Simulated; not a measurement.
Take TaC in the rock salt structure (space group Fm-3m, No. 225; a = 4.462 Å) as the base.

Level of theory: r2SCAN, PAW, cutoff 500 eV, no SOC.

Base values:

| Quantity | Value |
|---|---|
| Volume per atom | 11.11 Å³ |
| Band gap | zero |

The change: Hf takes the place of Ta on all its sites, then cell and atoms are relaxed.

Problem. How does this affect the volume per atom?

Solution. The volume per atom goes up by 1.386 Å³ to 12.49 Å³.

Problem. What happens to the band gap?

Solution. The band gap is still zero.

Stability against distortions was not tested. All final runs are without spin polarisation. An odd electron count without spin: TaC.
